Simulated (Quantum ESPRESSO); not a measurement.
**Sensitivity of a calculation on LaLuAl₄ (F-43m, 6 atoms in the cell) to its settings**

```
LaLuAl4
1.0
   -3.98605     0.00000     3.98605
    0.00000     3.98605     3.98605
   -3.98605     3.98605     0.00000
La Lu Al
1 1 4
Direct
  0.75000   0.75000   0.75000
  0.00000   0.00000   0.00000
  0.37488   0.37488   0.37488
  0.87536   0.37488   0.37488
  0.37488   0.37488   0.87536
  0.37488   0.87536   0.37488
```

Base run A: PBEsol, PseudoDojo standard norm-conserving (PBESOL) pseudopotentials in Quantum ESPRESSO, self-consistent single point.

Its settings: ecutwfc = 110 Ry; occupations = smearing; smearing = marzari-vanderbilt; degauss = 0.0099958 Ry; potentials = {La: La.upf, Lu: Lu.upf, Al: Al.upf}; K_POINTS = automatic 5 5 5 0 0 0; conv_thr = 1e-11 Ry; mixing_beta = 0.5.

The starting cell comes from a database of computed structures (which also holds hypothetical and non-ambient phases and stackings), without a prior relaxation at this level.

ΔF is the free energy per atom less that of run A. 

Run A gave: pressure (GPa) -2.44; largest force (eV/Å) 0.009.

Runs:
- B: degauss: 0.0099958 Ry → 0.0073499 Ry
- C: conv_thr: 1e-11 Ry → 7.3e-10 Ry
- D: nbnd: default → 24

Task: What does run D change against A?

Result: The free energy rises by 48.1 meV/atom, the pressure goes from -2.44 to -2.31 GPa and the largest force hardly changes in size (0.009 to 0.010 eV/Å) but reverses its direction. The cell has 48 valence electrons, so 24 bands are all forced to be full, though the metal needs partly filled bands above them. Run D's shifts are an artefact of too few bands.

```json
[
 {"run": "A", "ΔF (meV/atom)": "0.00", "pressure (GPa)": "-2.44", "largest force (eV/Å)": "0.009"},
 {"run": "B", "ΔF (meV/atom)": "0.02", "pressure (GPa)": "-2.47", "largest force (eV/Å)": "0.011"},
 {"run": "C", "ΔF (meV/atom)": "0.00", "pressure (GPa)": "-2.44", "largest force (eV/Å)": "0.009"},
 {"run": "D", "ΔF (meV/atom)": "48.1", "pressure (GPa)": "-2.31", "largest force (eV/Å)": "0.010"}
]
```
